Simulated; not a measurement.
## Worked sum: formation energy of Sr2Ag(SBr)2 (I4/mmm) from the elements

We look at the formation energy of Sr2Ag(SBr)2 (I4/mmm) from the elements. Reaction: 2 S (Fddd) + 2 Br (Cmce) + Ag (fcc) + 2 Sr (fcc) → Sr2Ag(SBr)2 (I4/mmm). A negative value means that the right-hand side lies lower. The value is per atom of the solid.

Sr2Ag(SBr)2 (I4/mmm), 7 atoms in the cell; this is a cell whose start was taken from, or built on, an entry of a structure database, and that this text hasn't matched to a measured one; metallic (partly filled levels) with PBE. Conventional cell: a = 4.8158 Å, b = 4.8158 Å, c = 16.2050 Å, α = 90.00°, β = 90.00°, γ = 90.00°.

Method: PAW, neutral cells at 0 K with nuclei at rest, on structures from PBE+D3(BJ). The program runs with its default PAW set. Other levels take these structures. The lattices are those relaxed with PBE+D3(BJ), so at other levels the solids can be strained, which adds to the spread. Larger cells are relaxed from a start prepared with the learned potential CHGNet, on a coarser mesh till forces fall under 0.03 eV/Å, which some starts already meet. A dispersion term (D3(BJ), or D4 for r2SCAN) was computed beside these levels and is taken off wherever the name lacks it. The PAW files were made for PBE and serve at the other functionals too. Space groups of crystals are read within 0.01 Å.

Total energies of the cells in eV, at zero smearing width. They compare only within one column; the weights balance every element.

```csv
cell,atoms,weight,r2SCAN,RPBE
Sr2Ag(SBr)2 (I4/mmm),7,+16,-22123.34871,-22100.51357
S (Fddd),32,−1,-28985.86311,-28976.18923
Br (Cmce),4,−8,-11171.39961,-11157.59909
Ag (fcc),1,−16,-7603.94285,-7598.49388
Sr (fcc),1,−32,-3555.10073,-3551.00275
```

r2SCAN: 16 × (-22123.34871) − (-28985.86311) − 8 × (-11171.39961) − 16 × (-7603.94285) − 32 × (-3555.10073) = -190.210 eV; dividing by 112 atoms gives -1.70 eV/atom.

RPBE: 16 × (-22100.51357) − (-28976.18923) − 8 × (-11157.59909) − 16 × (-7598.49388) − 32 × (-3551.00275) = -163.245 eV; dividing by 112 atoms gives -1.46 eV/atom.

What follows from the r2SCAN value: A formula unit of Sr2Ag(SBr)2 has 7 atoms, so it forms with -1.6983 × 7 = -11.888 eV, or -1147.0 kJ/mol at 96.485 kJ/mol per eV.
